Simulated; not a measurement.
The reference is TiTe₂ in the CdI2 type structure (space group P-3m1, No. 164; layered, stacked along the Cartesian z axis).

```xyz
3
Lattice="3.6178 0.0000 0.0000 -1.8089 3.1331 0.0000 0.0000 0.0000 6.2248" Properties=species:S:1:pos:R:3 pbc="T T T"
Ti     0.0000     0.0000     0.0000
Te     0.0000     2.0887     1.7298
Te     1.8089     1.0444     4.4950
```

All numbers come from plane-wave PAW DFT at the PBEsol-D3(BJ) level (unnamed code 420 eV), scalar-relativistic without spin-orbit coupling.

Before the change:

- Volume per atom = 23.52 Å³
- Band gap = zero

Perturbation: the layers are restacked (two layers a cell, second shifted by a/√3 one way, start P-3m1; a/√3 is a third of the long diagonal of a hexagonal layer's cell, and shifts in brackets are in units of the in-plane vectors) and relaxed. The relaxed cell keeps the space group P-3m1, and at every other gap between layers Te stays directly above Te, a stacking that symmetry holds against sliding.

Starting cell:

```
CELL_PARAMETERS angstrom
     -1.80888    -3.13307     0.00000
     -1.80888     3.13307     0.00000
      0.00000     0.00000   -12.44966
ATOMIC_POSITIONS crystal
  Te 0.66667 0.33333 0.00000
  Ti 0.00000 0.00000 0.86106
  Te 0.33333 0.66667 0.72211
  Te 0.00000 0.00000 0.50000
  Ti 0.33333 0.66667 0.36106
  Te 0.66667 0.33333 0.22211
```

Q: How does this affect the volume per atom?

A: The volume per atom grows by 1.77 Å³ (23.52 Å³ → 25.29 Å³).

Q: Estimate the effect on the band gap.

A: The band gap stays zero.

No phonon test of stability was made. All final runs are without spin polarisation.
